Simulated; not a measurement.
## LiNbO2: response to strain

Start from LiNbO₂ (space group P6_3/mmc, No. 194; a = 2.892 Å, c = 10.393 Å). Axes: x lies along a and z along c of the hexagonal cell.

Strains are applied to the cell and any free atomic positions relax; under biaxial strain the out-of-plane vector relaxes too.

Levels (PAW): PBEsol (420 eV, spin-orbit coupling left out); r2SCAN (500 eV, spin-orbit coupling left out); HSE06 (420 eV, scalar-relativistic without spin-orbit coupling).

Band gaps by level, all at the geometries relaxed with PBEsol:

```tsv
case	PBEsol	r2SCAN	HSE06
base	1.66 eV	1.87 eV	2.43 eV
biaxial strain +1.78 %, plane normal [001], relaxed out of plane	1.55 eV	1.76 eV	2.32 eV
isotropic strain +1.16 %	1.61 eV	1.81 eV	2.37 eV
uniaxial strain ε_yy = −0.34 %	1.65 eV	1.85 eV	2.42 eV
uniaxial strain ε_zz = −1.17 %	1.65 eV	1.86 eV	2.42 eV
```

Single points use the geometry relaxed with PBEsol. Stability against distortions was not tested.
